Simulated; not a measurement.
The starting structures come from a database of crystals and need not be the phases stable at ambient conditions.

 Where the default PAW files enter, the runs use the earlier of the program's two default sets.

Tunnelling through a barrier is set by its complex band structure: the current falls as exp(−2κd) with the smallest κ.

Consider the following.

```yaml
crystal:
  lattice:
    - [3.76934, 0.00000, 0.00000]
    - [0.00000, 3.76934, 0.00000]
    - [0.00000, 0.00000, 6.18646]
  atoms:
    - { symbol: Bi, position: [0.00000, 0.50000, 0.78971] }
    - { symbol: Bi, position: [0.50000, 0.00000, 0.21029] }
    - { symbol: O, position: [0.00000, 0.00000, 0.00000] }
    - { symbol: O, position: [0.50000, 0.50000, 0.00000] }
    - { symbol: F, position: [0.50000, 0.00000, 0.64556] }
    - { symbol: F, position: [0.00000, 0.50000, 0.35444] }
```

Space group of this cell: P4/nmm. The cell was relaxed by PBE-D3(BJ); by PBEsol its mean pressure is -2.6 GPa.

Transport runs along the normal of the first two printed cell vectors, the (001) plane of the conventional cell.

The gap is the functional's own. No spin-orbit coupling. Mid-gap values are interpolated on the energy grid.

Problem. Give the band gap and the smallest decay constant κ at mid-gap that the program with PBEsol yields.

Solution. Gap 3.11 eV on a 8×8×6 mesh; κ = 0.356 1/Å, at the zone centre.
